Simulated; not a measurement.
# Response to strain in PtS

Consider PtS (space group P4_2/mmc, No. 131; a = 3.475 Å, c = 6.067 Å). Axes: x, y, z lie along a, b, c of the conventional cell.

Strains are applied to the cell and any free atomic positions relax.

Computed with PBEsol, no spin-orbit coupling.

Notes on the quantities. energy relative to the base: free energy F; pressure: mean of the normal stresses, compression positive.

```tsv
variant	energy relative to the base	pressure	electron mass
base	0 meV/atom	-0.01 GPa	0.82 mₑ along c, 1.4 mₑ across (at M)
uniaxial strain ε_zz = −3.00 %	+18 meV/atom	…	0.53 mₑ along x, 0.40 mₑ along y, 0.18 mₑ along z (off the special points)
uniaxial strain ε_zz = −2.40 %	…	5.21 GPa	0.52 mₑ along x, 0.32 mₑ along y, 0.23 mₑ along z (off the special points)
uniaxial strain ε_zz = −1.80 %	…	…	0.93 mₑ along z, 1.3 mₑ across (at M)
uniaxial strain ε_zz = −1.20 %	+2.7 meV/atom	2.50 GPa	0.92 mₑ along z, 1.4 mₑ across (at M)
uniaxial strain ε_zz = −0.60 %	+0.7 meV/atom	1.23 GPa	0.87 mₑ along z, 1.4 mₑ across (at M)
```

**Question.** Fill in the withheld entries from the trend.

**Answer.** 
- uniaxial strain ε_zz = −3.00 %, pressure: 6.64 GPa
- uniaxial strain ε_zz = −2.40 %, energy relative to the base: +11 meV/atom
- uniaxial strain ε_zz = −1.80 %, energy relative to the base: +6.2 meV/atom
- uniaxial strain ε_zz = −1.80 %, pressure: 3.83 GPa

Spin-orbit coupling, missing from the scalar runs, can matter with Pt. The levels and masses belong to the bands next to the band gap. Effective masses come from finite differences of ±0.01 Å⁻¹. Whether these cells are dynamically stable was not tested.
